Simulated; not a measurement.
A self-consistent single point of HfNi (P1, 4 atoms in the cell) with the unnamed code.

Computed with PBEsol with spin-orbit coupling, PAW files made with PBE (plane waves; the unnamed code).

```yaml
crystal:
  lattice:
    - [1.60093, -4.91694, 0.00000]
    - [1.60093, 4.91694, 0.00000]
    - [0.00000, 0.00000, 4.03489]
  atoms:
    - { symbol: Hf, position: [0.85959, 0.13978, 0.74521] }
    - { symbol: Hf, position: [0.14608, 0.86198, 0.24918] }
    - { symbol: Ni, position: [0.57669, 0.40886, 0.75596] }
    - { symbol: Ni, position: [0.41764, 0.58938, 0.24965] }
```

Reference input (self-consistent single point, DFT, PBEsol, plane waves, PAW files made with PBE): kpoints.mp_grid.grid = 6 6 5; hamiltonian.xc = pbesol; hamiltonian.pseudopotentials = {kind: paw} (the program's default PAW files); scf.occupations.method = fermi_dirac; scf.occupations.width = 0.1 eV. This run's input differs from it in these lines:

Unnamed-code input:
```diff
@@ -14,3 +14,6 @@
   xc: pbesol
-  pseudopotentials: { paw: { folder: ./paw }, kind: paw }
+  pseudopotentials: { paw: { folder: ./paw }, kind: paw_fr }
+magnetization:
+  noncollinear: true
+  spin_orbit: true
 scf:
```

Log, with long lists cut:

```
SCF iter   1: F=—  HF=-42849.678281 eV  |F-HF|=—  |Δ(HF+E_count)|=         —  Δρ=2.92e-1  dr2=3.99e1  dr2_m=0.00e0 (ungated)  ethr=3.10e-3  |M|=0.00e0 ∫|m|=0.00e0 μB  |m|>n=0.0e0 m-floor=0.0e0 τ_xc=0.0e0  β_m=0.30  ⟨swp⟩=5.9  Hψ=41801  notcnv=0  defer=114
all-band conjugate gradients solve this SCF's bands
preconditioner: auto → Kerker (q_TF=auto, 2.881 Å⁻¹)
spin=Noncollinear: Kerker preconditioning applied to the charge; magnetization (m_x, m_y, m_z) channels mix plain (no charge-response kernel on spin).
   [... lines left out ...]
SCF iter  13: F=—  HF=-42846.767029 eV  |F-HF|=—  |Δ(HF+E_count)|=   2.23e-8  Δρ=2.40e-5  dr2=2.78e-7  dr2_m=0.00e0 (ungated)  ethr=5.65e-10  |M|=0.00e0 ∫|m|=0.00e0 μB  |m|>n=0.0e0 m-floor=0.0e0 τ_xc=0.0e0  β_m=0.66  ⟨swp⟩=2.0  Hψ=14423  notcnv=0  defer=326
SCF iter  14: F=-42846.767029 eV  HF=-42846.767029 eV  |F-HF|=2.13e-8  |Δ(HF+E_count)|=   2.61e-8  Δρ=5.84e-6  dr2=1.80e-8  dr2_m=0.00e0 (ungated)  ethr=1.14e-10  |M|=0.00e0 ∫|m|=0.00e0 μB  |m|>n=0.0e0 m-floor=0.0e0 τ_xc=0.0e0  ⟨swp⟩=11.1  Hψ=55204  notcnv=0
SCF 1 converged in 14 iterations: F = -42846.767029 eV  dr2 = 1.80e-8
Magnetization: |M| = 0.0000 μB,  M = (+0.0000, +0.0000, +0.0000) μB
Absolute magnetization: 0.0000 μB (∫|m|)
  site 0: m = (+0.0000, +0.0000, +0.0000) μB, |m| = 0.0000 μB  (R = 1.08 Å)
  site 1: m = (+0.0000, +0.0000, +0.0000) μB, |m| = 0.0000 μB  (R = 1.07 Å)
  site 2: m = (+0.0000, +0.0000, +0.0000) μB, |m| = 0.0000 μB  (R = 1.07 Å)
  site 3: m = (+0.0000, +0.0000, +0.0000) μB, |m| = 0.0000 μB  (R = 1.07 Å)
Free energy (F): -42846.767029 eV
Internal energy: -42846.682157 eV  (E = F + TS)
E sigma→0 (E₀):  -42846.724593 eV
Entropy (-TS):   -0.084872 eV (-21.218 meV/atom)
Fermi energy:    18.871714 eV
--- Forces (eV/Å), atoms counted from 1 ---
  atom   1  Hf     0.01339427    -0.07460834     0.15415144
  atom   2  Hf    -0.13884866     0.23279683     0.08152469
   [... lines left out ...]
  atom   4  Ni    -0.06196797    -0.26102194    -0.01872535
--- Stress (GPa, compression-positive) ---
       -1.289214       0.017064      -0.027998
        0.017064      -3.421272       0.021625
       -0.027998       0.021625      -1.780479
  P = ⅓ Tr σ = -2.1637 GPa (-21.637 kbar)
  The stress holds the Pulay correction. Without it, at fixed plane waves, as pw.x and ABINIT print it: P = -2.2492 GPa
```

The run converged in 14 iterations. Against the reference run the pressure goes from -1.78 to -2.16 GPa and the largest force moves little (0.306 to 0.305 eV/Å).

The starting cell comes from a database of computed structures (which also holds hypothetical and non-ambient phases and stackings), without a prior relaxation at this level. Its atoms were displaced at random from the sites of space group no. 63. The unnamed code's pressure includes its estimate of the finite-basis (Pulay) stress.

Cost on one core of a shared machine: roughly 80 s.
